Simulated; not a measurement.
# KF: energy against strain

KF (rock salt, Fm-3m, 19.911 Å³/atom at rest) under an equal strain ε in the (111) plane with the normal axis free, as in a coherent film. PBE in a plane-wave DFT program (PAW, default set), 420 eV, 11×11×11 Γ-centred mesh, Fermi-Dirac smearing 0.05 eV; ions are relaxed within the symmetry of each cell.

Here s stands for strain and y for E less E0.

| strain (%) | E less E0 (meV/atom) |
|---|---|
| -1.25 | 1.01 |
| -0.83 | 0.44 |
| -0.42 | 0.11 |
| 0.00 | 0.00 |
| 0.42 | 0.10 |
| 0.83 | 0.43 |
| 1.25 | 0.96 |
| 2.50 | ? |

Fit y of the 7 rows that show it with a parabola. Least squares gives y = -0.003 - 0.0154·s + 0.6329·s². Residuals (row less fit): 0.005, -0.006, -0.005, 0.003, -0.002, 0.010, -0.007; standard error 0.008 (degrees of freedom: 4). Twice the quadratic coefficient over the volume, 2 × 0.6329 meV × 10⁴ × 0.1602 / 19.911 Å³, is twice the biaxial elastic modulus of this plane = 102 ± 0.8 GPa.

Q: Predict the withheld y at s = 2.50 from the fit, and compare with the calculation.

A: y = -0.003 - 0.0154 × 2.50 + 0.6329 × 2.50² = 3.914 meV/atom. The calculation gives 3.73 meV/atom, 0.184 meV/atom below the prediction (4.9 % of the range of y in the table). The row lies outside the fitted rows, so this is an extrapolation. From the scatter of the fitted rows alone, a prediction at this place has a standard error of 0.029 meV/atom, so the miss is 6.3 times that.

One order more, fitted to all 13 runs of the series, follows each within 0.01, so the miss is the next term of a smooth law. Rows are the converged runs of the series near zero and its far end; series whose fitted rows scatter by over a few per cent of the range, as at a crossing or softening among them, aren't shown in this form. Most that stay on the fit to the last digits aren't either.
